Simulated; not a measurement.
Base system: CdTe in the zinc blende structure (space group F-43m, No. 216; a = 6.618 Å). Axes: x, y, z lie along the cube axes.

Computed with DFT with PBE, PAW potentials and a 420 eV plane-wave cutoff, no spin-orbit coupling.

Strains are applied to the cell and any free atomic positions relax; under biaxial strain the out-of-plane vector relaxes too.

One change was made to it. Results:

| quantity | base | after |
|---|---|---|
| energy relative to the base (free energy F) | 0 meV/atom | +2.4 meV/atom |
| valley order (the lowest conduction-band minima on the path, energy above the VBM, named in the base's zone) | Γ 0.59 eV; L along ⟨111⟩ 1.76 eV | Γ 0.59 eV; L along [1-11] 1.69 eV; L along [111] 1.88 eV |
| shortest interatomic distance | 2.866 Å | 2.848 Å |
| pressure (mean of the normal stresses, compression positive) | 0.00 GPa | 0.57 GPa |

Q: Which of these changes matches the shifts?
A) biaxial strain −1.25 %, plane normal [111], relaxed out of plane
B) biaxial strain −2.50 %, plane normal [111], relaxed out of plane
C) biaxial strain −0.83 %, plane normal [111], relaxed out of plane
D) biaxial strain +2.50 %, plane normal [111], relaxed out of plane

A: A, biaxial strain −1.25 %, plane normal [111], relaxed out of plane. For comparison, the valley order in the other runs: biaxial strain −2.50 %, plane normal [111], relaxed out of plane gives Γ 0.58 eV; L along [1-11] 1.61 eV; L along [111] 2.02 eV; biaxial strain −0.83 %, plane normal [111], relaxed out of plane gives Γ 0.59 eV; L along [1-11] 1.72 eV; L along [111] 1.84 eV; biaxial strain +2.50 %, plane normal [111], relaxed out of plane gives Γ 0.42 eV; L along [111] 1.39 eV; L along [1-1-1] 1.72 eV.

With Te present, leaving out spin-orbit coupling can change the band edges. The levels and masses belong to the bands next to the band gap. Stability against distortions was not tested.
